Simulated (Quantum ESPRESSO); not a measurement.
Quick settings and what they miss: SiNi (Pnma, 8 atoms in the cell)

Self-consistent single point.

```xyz
8
Lattice="5.1698 0.0000 0.0000 0.0000 3.3396 0.0000 0.0000 0.0000 5.6004" Properties=species:S:1:pos:R:3 pbc="T T T"
Si     4.2449     2.5047     3.2612
Si     0.9249     0.8349     2.3392
Si     3.5098     0.8349     0.4610
Si     1.6600     2.5047     5.1394
Ni     2.6260     0.8349     3.8560
Ni     2.5438     2.5047     1.7444
Ni     5.1287     2.5047     1.0558
Ni     0.0411     0.8349     4.5446
```

Computed with PBE, PSlibrary PAW (PBE) pseudopotentials (plane waves; Quantum ESPRESSO).

Base settings: ecutwfc = 50 Ry; ecutrho = 300 Ry; occupations = smearing; smearing = mp; degauss = 0.0099958 Ry; potentials = {Si: Si.pbe-n-kjpaw_psl.1.0.0.UPF, Ni: Ni.pbe-n-kjpaw_psl.1.0.0.UPF}; K_POINTS = automatic 6 8 5 0 0 0; conv_thr = 1e-10 Ry; mixing_beta = 0.5.

Tight run (finer mesh or higher cutoff; not a proven limit): ecutwfc: 50 Ry → 70 Ry; ecutrho: 300 Ry → 420 Ry; conv_thr: 1e-10 Ry → 7.3e-11 Ry; K_POINTS: automatic 6 8 5 0 0 0 → automatic 9 11 7 0 0 0. It gave Fermi level (on the code's own zero) 12.73 eV; pressure 2.13 GPa; largest force (vector length) 0.068 eV/Å.

Quick runs, as changes from the base:
- A: the base itself
- B: ecutwfc: 50 Ry → 40 Ry; ecutrho: 300 Ry → 240 Ry; K_POINTS: automatic 6 8 5 0 0 0 → automatic 2 2 2 0 0 0
- C: ecutwfc: 50 Ry → 25 Ry; ecutrho: 300 Ry → 150 Ry; smearing: mp → fd; K_POINTS: automatic 6 8 5 0 0 0 → automatic 2 2 2 1 1 1
- D: ecutwfc: 50 Ry → 25 Ry; ecutrho: 300 Ry → 150 Ry; pseudopotentials: {Si: Si.pbe-n-kjpaw_psl.1.0.0.UPF, Ni: Ni.pbe-n-kjpaw_psl.1.0.0.UPF} → {Si: Si.pz-n-kjpaw_psl.1.0.0.UPF, Ni: Ni.pz-n-kjpaw_psl.1.0.0.UPF}; K_POINTS: automatic 6 8 5 0 0 0 → automatic 4 4 4 1 1 1 [LDA (PZ)]
- E: smearing: mp → fd; degauss: 0.0099958 Ry → 0.019992 Ry; K_POINTS: automatic 6 8 5 0 0 0 → automatic 4 4 4 0 0 0
- F: ecutwfc: 50 Ry → 30 Ry; ecutrho: 300 Ry → 180 Ry; smearing: mp → cold; degauss: 0.0099958 Ry → 0.019992 Ry; conv_thr: 1e-10 Ry → 7.3e-06 Ry; K_POINTS: automatic 6 8 5 0 0 0 → automatic 3 3 3 0 0 0

Energies are extrapolated to zero smearing width, which holds to low order in the width alone (under cold and Methfessel-Paxton smearing the free energy itself is taken).

Dashes: energy of D, another energy zero; force of D, no comparable value; pressure of D, an unphysical output (over a million GPa in size), so that D is a failed run and says nothing about LDA; pressure of F, not trusted under this conv_thr with d or f elements.

† marks runs with another functional, U, potentials or spin treatment: their distance from the tight run is not a convergence error alone.

The count of work is k-points × plane waves × bands × iterations; it is no time. Core times come from one kind of shared machine and are given to one figure; runs under 30 s give none.

The starting cell comes from a database of computed structures (which also holds hypothetical and non-ambient phases and stackings), without a prior relaxation at this level. Its lattice was rescaled by a random factor within 2.5 % of one. Spin polarisation is off.

```csv
run,energy less tight (meV/atom),pressure less tight (GPa),largest miss in a force vector (eV/Å),count of work / tight,core time / tight (rough)
A,7.3,-0.48,0.012,0.33,0.3
B,-41.1,-2.03,0.117,0.041,0.1
C,613.9,-43.15,0.550,0.0021,0.07
D†,–,–,–,0.063,0.1
E,10.8,0.27,0.059,0.15,0.2
F,67.4,–,0.150,0.014,0.07
```

Among the runs at the tight run's level, the energy misses run in size (sign aside) from 7.3 to 613.9 meV/atom.
